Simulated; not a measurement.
# MgS, response to strain

The reference is MgS in the rock salt structure (space group Fm-3m, No. 225; a = 5.1820 Å). Axes: x, y, z lie along the cube axes.

Strains are applied to the cell, with the other cell strains held at zero, and any free atomic positions relax.

The values are results of DFT with PBEsol, PAW potentials and a 420 eV plane-wave cutoff, no SOC, not measurements.

Notes on the quantities. energy relative to the base: free energy F.

| variant | electron mass | energy relative to the base | gap character |
|---|---|---|---|
| base | 0.53 mₑ along k, 0.29 mₑ across (at X) | 0 meV/atom | – |
| uniaxial strain ε_zz = −3.00 % | 0.51 mₑ along k, 0.30 mₑ across (at X) | +8.4 meV/atom | indirect, Γ → M |
| uniaxial strain ε_zz = −2.50 % | 0.51 mₑ along k, 0.30 mₑ across (at X) | +5.7 meV/atom | indirect, Γ → M |
| uniaxial strain ε_zz = −2.00 % | 0.51 mₑ along k, 0.30 mₑ across (at X) | +3.6 meV/atom | indirect, Γ → M |
| uniaxial strain ε_zz = −0.50 % | 0.52 mₑ along k, 0.29 mₑ across (at X) | +0.2 meV/atom | indirect, Γ → M |
| uniaxial strain ε_zz = +0.50 % | 0.53 mₑ along k, 0.29 mₑ across (at X) | +0.2 meV/atom | indirect, Γ → X |
| uniaxial strain ε_zz = +1.00 % | 0.52 mₑ along k, 0.29 mₑ across (at X) | +0.8 meV/atom | indirect, Γ → X |
| uniaxial strain ε_zz = +1.50 % | 0.52 mₑ along k, 0.29 mₑ across (at X) | +1.8 meV/atom | indirect, Γ → X |
| uniaxial strain ε_zz = +2.50 % | 0.51 mₑ along k, 0.29 mₑ across (at X) | +4.7 meV/atom | indirect, Γ → X |
| uniaxial strain ε_zz = +3.00 % | 0.51 mₑ along k, 0.29 mₑ across (at X) | +6.6 meV/atom | indirect, Γ → X |

Masses are band curvatures over ±0.01 Å⁻¹ around the edge. Along k means along the line from Γ to the band edge. Whether these cells are dynamically stable was not tested. k-point labels in the gap column follow each cell's own Brillouin zone: in the strained cells, M is the cubic X point along z, and X stands for those along x and y. The mass column calls all of them X, as in the cubic cell.
